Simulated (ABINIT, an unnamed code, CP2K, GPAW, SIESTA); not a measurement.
SnTe (hypothetical zinc-blende form, F-43m, 2 atoms in the cell; the real compound has the rock-salt structure at ambient conditions) computed with different codes at matched settings

Self-consistent single point.

```xyz
2
Lattice="0.0000 3.6111 3.6111 3.6111 0.0000 3.6111 3.6111 3.6111 0.0000" Properties=species:S:1:pos:R:3 pbc="T T T"
Sn     0.0000     0.0000     0.0000
Te     5.4167     5.4167     5.4167
```

Shared settings, as the unnamed code writes them: kpoints.mp_grid.grid = 7 7 7; scf.occupations.method = fermi_dirac; scf.occupations.width = 0.1 eV. Potentials and cutoffs stand in the table.

| code | model | pressure (GPa) | cutoff |
|---|---|---|---|
| CP2K | LDA (Pade form), GPW, DZVP-MOLOPT-SR-GTH basis, GTH-PADE potentials (GTH_POTENTIALS) | -2.10 | grid 400 Ry |
| GPAW | LDA (Perdew-Wang 92), GPAW PAW datasets LDA (gpaw-data 1.0.1) | -2.41 | 550 eV |
| unnamed code | LDA (PW92), PAW files made with PBE | -2.26 | default |
| SIESTA | LDA PW92, numerical atomic orbitals DZP, PseudoDojo LDA standard norm-conserving potentials (rewritten from UPF to PSML) | -2.80 | grid 400 Ry |
| ABINIT | LDA (PW92), norm-conserving pseudopotentials (PseudoDojo nc-sr-04 LDA standard) | -2.27 | 41 Ha |

On the unnamed code's run: spin-orbit coupling is off.

The spread over the programs that give each value: pressure within 0.70 GPa.

CP2K and SIESTA use small atom-centred bases, whose incompleteness enters pressures, forces and empty levels differently from a plane-wave cutoff. The unnamed code's pressure is given at a fixed set of plane waves, as the other plane-wave codes print theirs.

The starting cell comes from a database of computed structures (which also holds hypothetical and non-ambient phases and stackings), without a prior relaxation at this level.

Left out of this page: Elk and FLEUR (not drawn, or without a comparable value).

Keys are those of the unnamed code.
